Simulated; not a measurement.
# CuI: thickness series

The reference is CuI in the zinc blende structure (space group F-43m, No. 216; a = 6.0230 Å). Axes: x, y, z lie along the cube axes.

Free-standing slabs (2 atom(s) a layer) normal to [110] with 15 Å of vacuum; in-plane cell held at bulk. Atoms are relaxed within the symmetry of the cut slab, which keeps the single layer flat, as separate zigzag Cu–I chains. In the 3-layer slab the outer Cu atoms sink inwards until those of the two faces are only 2.54 Å apart.

Level of theory: r2SCAN, PAW, 500 eV (without spin-orbit coupling).

Notes on the quantities. excess energy per area of both faces: slab less bulk energy over the cell's area: twice a surface energy; layer's space group: with vacuum.

| variant | excess energy per area of both faces | layer's space group | gap character | thickness between the outermost nuclei |
|---|---|---|---|---|
| 1 layer | – | Pmm2 (No. 25) | (withheld) | – |
| 2 layers | 0.28 J/m² | Pmn2_1 (No. 31) | direct at Γ | 2.47 Å |
| 3 layers | (withheld) | Pmm2 (No. 25) | indirect, Γ → X | 4.67 Å |
| 4 layers | 0.28 J/m² | Pmn2_1 (No. 31) | direct at Γ | 6.72 Å |
| 5 layers | 0.28 J/m² | Pmm2 (No. 25) | direct at Γ | 8.82 Å |
| 6 layers | 0.28 J/m² | Pmn2_1 (No. 31) | direct at Γ | 10.96 Å |
| 7 layers | 0.28 J/m² | Pmm2 (No. 25) | direct at Γ | 13.08 Å |

Q: Some entries are withheld; estimate them.

A: 
- 1 layer, gap character: indirect, Z → Γ
- 3 layers, excess energy per area of both faces: 0.21 J/m²

Slab and bulk use different k-meshes, which limits the precision of the excess energy. With I present, leaving out spin-orbit coupling can change the band edges. Whether these cells are dynamically stable was not tested. The final runs are not spin-polarised. Labels are those of the standard path for the cell's own space group: in the slabs with an odd number of layers, X and Z are both in-plane zone-edge points, X along the 4.26 Å axis (that of the zigzag chains) and Z along the 6.02 Å axis, not along the vacuum.
